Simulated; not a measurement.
```xyz
24
Lattice="1.9628 -1.9628 -5.0830 -7.8534 0.0005 -0.0010 -0.0005 7.8534 -0.0010" Properties=species:S:1:pos:R:3 pbc="T T T"
Hf    -3.9571     0.0228    -0.0462
Ti     0.0079    -0.0793    -0.0770
Hf    -3.9617     3.9206     0.0953
Ti     0.0098     3.7800     0.0356
Ti    -1.8170    -0.0096    -2.5059
Ti    -5.8111    -0.0072    -2.6195
Hf    -1.9576     3.9619    -2.4462
Hf    -5.9131     3.9578    -2.5887
O     -1.9190    -0.0049    -0.5488
O     -5.9670     0.0142    -0.5803
O     -1.9120     3.9481    -0.3375
O     -5.9645     3.9386    -0.3951
O     -1.9756     5.9647    -2.9366
O     -5.9046     5.9678    -3.1228
O     -1.9851     1.9122    -2.8790
O     -5.8855     1.9197    -3.0913
O      0.0109     3.8987    -1.9988
O     -3.9598     3.9421    -2.0125
O      0.0053    -0.0078    -2.1456
O     -3.9997    -0.0001    -2.1634
O     -1.9357    -0.0107    -4.5403
O     -5.8826    -0.0046    -4.6881
O     -1.9791     3.9600    -4.5541
O     -5.8903     4.0004    -4.7060
```

Levels used, each named beside its values: PBE (plane waves to 420 eV, PAW); PBE with spin-orbit coupling (plane waves to 420 eV, PAW); HSE06 (plane waves to 420 eV, PAW). Geometries and values that name no level are of the first. Values not marked SOC have no spin–orbit coupling; the runs are not spin-polarised; PBE gaps are too small against experiment. Its k-point mesh 5×3×3, Fermi–Dirac width 0.01 eV. HSE06 ran on meshes of its own (3×2×2); its edges and gaps are taken over the mesh and over extra points off it, mostly where PBE has its edges.

Q: Give the composition and order of this alloy cell, and its volume, bond lengths and gap.

A: A 24-atom cell of (Ti,Hf)O2 started in the anatase structure, site fractions Ti 0.500, Hf 0.500, short-range order 0.00 in the first shell of the mixed sites (0 is random, a negative value favours unlike neighbours), space group Cc at the end.
- volume per atom: 13.06 Å³
- Hf–O bonds: 2.082 Å on average, from 2.018 to 2.194 (24)
- O–Ti bonds: 1.997 Å on average, from 1.858 to 2.209 (24)
- PBE gap over the mesh and listed points off it: 2.89 eV
- HSE06 gap (3×2×2 mesh): 4.45 eV
- PBE+SOC gap, both edges at Γ: 2.92 eV (PBE without SOC also gives 2.92 eV on the 5×3×3 mesh alone; its lower value above comes from the points off the mesh, not from leaving out SOC)
